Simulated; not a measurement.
A self-consistent single point of the (001) slab of InAgTe2 (cut from a parent of space group no. 122; 16 atoms in the cell) with the unnamed code

Method: PBE, PAW files (plane waves; the unnamed code).

This input was run:

Unnamed-code input:
```yaml
crystal:
  lattice:
    - [6.435362, 0.000000, 0.000000]
    - [0.000000, 6.435362, 0.000000]
    - [0.000000, 0.000000, 25.259900]
  atoms:
    - { symbol: In, position_ang: [3.217681, 3.217681, 18.259902] }
    - { symbol: In, position_ang: [3.217681, 0.000000, 8.608599] }
    - { symbol: In, position_ang: [0.000000, 0.000000, 11.825700] }
    - { symbol: In, position_ang: [0.000000, 3.217681, 15.042801] }
    - { symbol: Ag, position_ang: [0.000000, 0.000000, 18.259902] }
    - { symbol: Ag, position_ang: [0.000000, 3.217681, 8.608599] }
    - { symbol: Ag, position_ang: [3.217681, 3.217681, 11.825700] }
    - { symbol: Ag, position_ang: [3.217681, 0.000000, 15.042801] }
    - { symbol: Te, position_ang: [1.585351, 1.608840, 6.999998] }
    - { symbol: Te, position_ang: [4.826522, 1.632330, 10.217200] }
    - { symbol: Te, position_ang: [4.850011, 4.826522, 6.999998] }
    - { symbol: Te, position_ang: [1.608840, 4.803032, 10.217200] }
    - { symbol: Te, position_ang: [4.803032, 4.826522, 13.434301] }
    - { symbol: Te, position_ang: [1.608840, 4.850011, 16.651402] }
    - { symbol: Te, position_ang: [1.632330, 1.608840, 13.434301] }
    - { symbol: Te, position_ang: [4.826522, 1.585351, 16.651402] }
basis:
  ecutwfc: 420.0
kpoints:
  mp_grid:
    grid: [3, 3, 1]
hamiltonian:
  xc: pbe
  pseudopotentials:
    paw: { folder: ./paw }
    kind: paw
scf:
  occupations:
    method: gaussian
    width: 0.05
output:
  forces: true
  eigenvalues: true
  stress: true
```

Output (repeated stretches shortened):

```
WARN dft: RAYON_NUM_THREADS=1 ignored (pool sized by the plan → 1); use --threads N
Pseudopotentials: kind: paw
Pseudopotential: In, paw, valence charge 13
Pseudopotential: Ag, paw, valence charge 19
Pseudopotential: Te, paw, valence charge 16
Crystal: 16 atoms, lattice volume = 1046.111 Å³
Basis set: ecut = 420 eV, 20409 PW (Γ), exchange–correlation on 90×90×360 points (8 copies of the dense FFT grid, shifted against one another)
Bands: 154, of which v1, the nominal top of the filled ones, is band 128 counted from 1 (127 counted from 0)
Symmetry: 2 space group operations
Space group: P2 (ITA 3), of the structure as read, at distance tolerance 1.0e-4 Å
k-points: 5 of 9
Initial density: superposition of atomic densities (neutral atoms: chi_scale 0, normalization atom)
Initial wavefunctions: pseudopotential atomic-orbital guess
Eigensolver: davidson
Functional: x = pbe(κ = 0.804, μ = 0.2195149727645171), c = pbe(β = 0.06672455060314922)
SCF iter   1: F=—  HF=-108597.168724 eV  |F-HF|=—  |Δ(HF+E_count)|=         —  Δρ=2.08e-2  dr2=3.49e1  ethr=3.10e-3  ⟨swp⟩=6.2  Hψ=2930  notcnv=0  defer=69
all-band conjugate gradients solve this SCF's bands
preconditioner: auto → LDOS
SCF iter   2: F=—  HF=-108595.926064 eV  |F-HF|=—  |Δ(HF+E_count)|=    1.24e0  Δρ=1.07e-2  dr2=6.18e0  ethr=3.10e-3  ⟨swp⟩=3.0  Hψ=1889  notcnv=0  defer=98
SCF iter   3: F=—  HF=-108595.344772 eV  |F-HF|=—  |Δ(HF+E_count)|=   5.81e-1  Δρ=6.53e-3  dr2=2.05e0  ethr=2.41e-3  ⟨swp⟩=3.2  Hψ=1591  notcnv=0  defer=94
SCF iter   4: F=—  HF=-108595.028052 eV  |F-HF|=—  |Δ(HF+E_count)|=   3.17e-1  Δρ=2.51e-3  dr2=3.32e-1  ethr=8.01e-4  ⟨swp⟩=3.0  Hψ=1260  notcnv=0  defer=95
SCF iter   5: F=—  HF=-108595.011973 eV  |F-HF|=—  |Δ(HF+E_count)|=   1.61e-2  Δρ=1.77e-3  dr2=9.70e-2  ethr=1.30e-4  ⟨swp⟩=2.2  Hψ=869  notcnv=0  defer=95
SCF iter   6: F=—  HF=-108595.005129 eV  |F-HF|=—  |Δ(HF+E_count)|=   6.84e-3  Δρ=1.34e-3  dr2=6.58e-2  ethr=3.79e-5  ⟨swp⟩=2.2  Hψ=915  notcnv=0  defer=95
SCF iter   7: F=—  HF=-108595.001003 eV  |F-HF|=—  |Δ(HF+E_count)|=   4.13e-3  Δρ=1.02e-3  dr2=2.35e-2  ethr=2.57e-5  ⟨swp⟩=1.0  Hψ=890  notcnv=0  defer=95
SCF iter   8: F=—  HF=-108594.997987 eV  |F-HF|=—  |Δ(HF+E_count)|=   3.02e-3  Δρ=5.22e-4  dr2=6.96e-3  ethr=9.19e-6  ⟨swp⟩=2.0  Hψ=800  notcnv=0  defer=95
SCF iter   9: F=—  HF=-108594.996999 eV  |F-HF|=—  |Δ(HF+E_count)|=   9.87e-4  Δρ=1.68e-4  dr2=8.89e-4  ethr=2.72e-6  ⟨swp⟩=2.0  Hψ=847  notcnv=0  defer=95
SCF iter  10: F=—  HF=-108594.996915 eV  |F-HF|=—  |Δ(HF+E_count)|=   8.48e-5  Δρ=5.11e-5  dr2=7.84e-5  ethr=3.47e-7  ⟨swp⟩=2.0  Hψ=888  notcnv=0  defer=95
SCF iter  11: F=—  HF=-108594.996777 eV  |F-HF|=—  |Δ(HF+E_count)|=   1.38e-4  Δρ=2.52e-5  dr2=2.12e-5  ethr=3.06e-8  ⟨swp⟩=2.0  Hψ=992  notcnv=0  defer=95
SCF iter  12: F=—  HF=-108594.996777 eV  |F-HF|=—  |Δ(HF+E_count)|=   1.53e-7  Δρ=1.23e-5  dr2=5.79e-6  ethr=8.28e-9  ⟨swp⟩=2.0  Hψ=1294  notcnv=0  defer=95
SCF iter  13: F=—  HF=-108594.996777 eV  |F-HF|=—  |Δ(HF+E_count)|=   1.92e-7  Δρ=6.58e-6  dr2=1.88e-6  ethr=2.26e-9  ⟨swp⟩=2.0  Hψ=1280  notcnv=0  defer=95
SCF iter  14: F=—  HF=-108594.996777 eV  |F-HF|=—  |Δ(HF+E_count)|=   1.21e-7  Δρ=3.52e-6  dr2=6.12e-7  ethr=7.33e-10  ⟨swp⟩=2.0  Hψ=1293  notcnv=0  defer=95
SCF iter  15: F=—  HF=-108594.996777 eV  |F-HF|=—  |Δ(HF+E_count)|=   6.87e-9  Δρ=1.46e-6  dr2=1.05e-7  ethr=2.39e-10  ⟨swp⟩=2.0  Hψ=874  notcnv=0  defer=95
SCF iter  16: F=-108594.996777 eV  HF=-108594.996777 eV  |F-HF|=1.78e-8  |Δ(HF+E_count)|=  5.82e-10  Δρ=7.91e-7  dr2=1.40e-8  ethr=3.91e-11  ⟨swp⟩=18.0  Hψ=4663  notcnv=0
SCF 1 converged in 16 iterations: F = -108594.996777 eV  dr2 = 1.40e-8
SCF converged after 16 iterations
Free energy (F): -108594.996777 eV
Harris-Foulkes:  -108594.996777 eV  (|F-HF|=1.78e-8)
Internal energy: -108594.972807 eV  (E = F + TS)
E sigma→0 (E₀):  -108594.984792 eV
Entropy (-TS):   -0.023970 eV (-1.498 meV/atom)
Fermi energy:    1.448010 eV
--- Per-component energies (eV) ---
  E_band       = -5608.690871
  E_kinetic    = 4116.473084
  E_local      = -179787.775561  (includes V_loc(G=0)·N_el)
  E_nonlocal   = 1968.851676
  E_hartree    = 88174.954569
  E_xc         = -2177.996101
  E_vxc        = -1964.359314  (∫ρ·V_xc dr)
  E_paw        = -70037.279402  (= ΣΔE_a)
  E_vpaw       = -6291.806953  (= ΣTr[D̂ρ^β])
  E_aug_tail   = 0.002743  (compensation charges beyond the density's cutoff)
  E_ewald      = 49147.796186
  E_smearing   = -0.023970  (= −TS)
  E_closure    = -0.000000  (closes the sum)
  Σ components = -108594.996777   (vs F -108594.996777, Δ=0.00e0)
--- Forces (eV/Å), atoms counted from 1 ---
  atom   1  In     0.00000000     0.00000000     1.52812386
  atom   2  In     0.00000000     0.00000000    -0.58111973
  atom   3  In     0.00000000     0.00000000    -0.16746746
  atom   4  In     0.00000000     0.00000000    -0.18695208
  atom   5  Ag     0.00000000     0.00000000    -0.65927463
  atom   6  Ag     0.00000000     0.00000000    -0.26141713
  atom   7  Ag     0.00000000     0.00000000    -0.06796272
  atom   8  Ag     0.00000000     0.00000000    -0.04660930
  atom   9  Te    -0.01483111     0.07355354    -0.00157873
  atom  10  Te     0.08393752     0.33543389     0.22744925
  atom  11  Te     0.01483111    -0.07355354    -0.00157873
  atom  12  Te    -0.08393752    -0.33543389     0.22744925
  atom  13  Te    -0.30026299    -0.08853695     0.05786500
  atom  14  Te    -0.39798927     0.53743295    -0.06239590
  atom  15  Te     0.30026299     0.08853695     0.05786500
  atom  16  Te     0.39798927    -0.53743295    -0.06239590
  max |Σ_I F_I| component: 4.52e-8 eV/Å
--- Stress (GPa, compression-positive) ---
        0.698136      -0.066313       0.000000
       -0.066313       0.655767       0.000000
        0.000000       0.000000       0.973578
  P = ⅓ Tr σ = 0.7758 GPa (7.758 kbar)
  The stress holds the Pulay correction. Without it, at fixed plane waves, as pw.x and ABINIT print it: P = 0.7593 GPa
--- Band table (eV; the first three rows and the last of 5) ---
  k-point 0: bands = ["-90.1195", "-89.9651", "-89.8064", "-89.6582", "-53.6363", "-53.6236", "-53.6147", "-53.4607", "-53.4604", "-53.4447", "-53.2989", "-53.2988", "-53.2862", "-53.1525", "-53.1338", "-53.1243", "-35.2433", "-35.2429", "-35.2267", [...]
  k-point 1: bands = ["-90.1195", "-89.9651", "-89.8064", "-89.6582", "-53.6363", "-53.6236", "-53.6147", "-53.4607", "-53.4604", "-53.4447", "-53.2989", "-53.2988", "-53.2862", "-53.1525", "-53.1338", "-53.1243", "-35.2432", "-35.2430", "-35.2267", [...]
  k-point 2: bands = ["-90.1195", "-89.9651", "-89.8064", "-89.6582", "-53.6363", "-53.6236", "-53.6147", "-53.4607", "-53.4604", "-53.4447", "-53.2989", "-53.2988", "-53.2862", "-53.1525", "-53.1338", "-53.1243", "-35.2432", "-35.2430", "-35.2267", [...]
  k-point 4: bands = ["-90.1195", "-89.9651", "-89.8064", "-89.6582", "-53.6363", "-53.6236", "-53.6147", "-53.4607", "-53.4604", "-53.4447", "-53.2989", "-53.2988", "-53.2862", "-53.1525", "-53.1338", "-53.1243", "-35.2432", "-35.2430", "-35.2267", [...]
```

The run converged in 16 iterations.

The starting cell comes from a database of computed structures (which also holds hypothetical and non-ambient phases and stackings), without a prior relaxation at this level. The slab is cut from that crystal, and its faces are unrelaxed. Its lattice was rescaled in the plane by a random factor within 2.5 % of one. Spin-orbit coupling is off. Spin polarisation is off, though cut faces can carry moments; the slab shows no gap. The two faces of this cut differ, and no dipole correction was used. Forces in this geometry exceed 1 eV/Å.

Cost on one core of a shared machine: roughly 2 min.
